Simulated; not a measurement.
H2S on the (0001) surface of corundum (every outer O closed by H; a constructed slab, bottom: 3 O), one in a cell of 20 Å², energies for each. Energies are against H2S(g), without zero-point or thermal terms; each row is named by its start (#2, #3: further inequivalent places of a kind).

Host crystal: corundum, with a band gap (PBE, scalar-relativistic without spin-orbit coupling).

The numbers are results of PBE with D3(BJ) dispersion (plane waves to 420 eV, PAW), not measurements.

Model: 27 atoms counting the H2S; slab 8.3 Å thick at the start with caps and adatoms under the adsorbate (thin: gaps and levels are the slab's own), 5x5x1 mesh, Fermi-Dirac 0.01 eV, dipole correction, 11 atoms held, the rest relaxed; each run with such symmetry as its start has; no spin, no spin-orbit, no U.

A negative adsorption energy means that the adsorbate is more stable on the surface than in its reference. Starts that drift may end in the same place. Heights count from the host atoms within 0.3 Å of the top one. The nearest host atom and the bonding are judged from the S atom.

```
starting site  E_ads (eV)  height (Å)  nearest host atom (Å)                     bonded to  change of the vacuum step (eV)  lateral drift (Å)
-------------  ----------  ----------  ---------------------  ----------------------------  ------------------------------  -----------------
top H                 ___        2.05                 H 2.39  none within bonding distance                            1.01                1.2
top H #2            -0.48        2.05                 H 2.56  none within bonding distance                            1.01                1.7
top H #3            -0.39        2.06                 H 2.68  none within bonding distance                            0.26                0.6
```

**Question.** Complete the blanks.

**Answer.** 
- top H, E_ads (eV): -0.51
